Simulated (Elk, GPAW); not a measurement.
One structure in several programs: PrCu2Ge2 (I4/mmm, 5 atoms in the cell)

Self-consistent single point.

```xyz
5
Lattice="-2.0608 2.0608 5.0328 2.0608 -2.0608 5.0328 2.0608 2.0608 -5.0328" Properties=species:S:1:pos:R:3 pbc="T T T"
Pr     0.0000     0.0000     0.0000
Cu     2.0608     0.0000     2.5164
Cu     0.0000     2.0608     2.5164
Ge     0.0000     0.0000     6.2858
Ge     0.0000     0.0000     3.7799
```
Moments meant for the start (each program seeds them in its own way; μB, in the order of the atoms Pr Cu Cu Ge Ge): 2.0 0.0 0.0 0.0 0.0.

All programs got the same cell, k-point mesh and kind of occupations, and the same starting moments (in GPAW's words: spinpol = true; kpts = 5 5 5; mesh shift (steps) = 0 0 0; occupations.name = fermi-dirac; occupations.width = 0.1 eV); potentials, basis and cutoffs are each program's usual ones.

| code | model | size of the net moment (μB/atom) | cutoff |
|---|---|---|---|
| GPAW | LDA (Perdew-Wang 92), GPAW PAW datasets LDA (gpaw-data 1.0.1) | 0.00 | 800 eV |
| Elk | LDA (PW92), all-electron FP-LAPW, Elk's shipped species files, APW+lo basis with extra local orbitals | 0.40 | rgkmax 8 |

The spread over the programs that give each value: size of the net moment within 0.40 μB/atom.

The starting cell comes from a database of computed structures (which also holds hypothetical and non-ambient phases and stackings), without a prior relaxation at this level. Its lattice was rescaled by a random factor within 2.5 % of one. On GPAW's run: Spin-orbit coupling is off. The f electrons are in the valence without U or exact exchange, which can misplace them near the Fermi level. Spin-orbit terms, which matter for f shells, are left out. With a pressure of about -5 GPa the cell is away from its equilibrium volume at this level.

### Question
Why do the programs differ, and what cannot be compared?

### Answer
The two runs ended in different magnetic states: Elk kept a moment of about 2 μB on Pr, while GPAW's vanished, and that non-magnetic state need not be the lowest. The gap of 0.40 μB/atom is therefore no measure of how well the potentials or basis sets agree, and other values of the two runs would belong to different states too. The zero of total energies and Fermi levels follows the potentials and each program's conventions, so they are not compared here. Elk treats all electrons, but the usual bases taken here (sphere radii, linearisation, local orbitals, empty states) were not tested for convergence, so the values are no reference for the others. Site moments depend on each program's spheres or projections; the total moment of the cell does not.

Left out of this page: unnamed code (with a known weakness of the program); Quantum ESPRESSO (stopped by limits of time or memory); FLEUR (failed or unconverged).

Keys are those of the unnamed code.
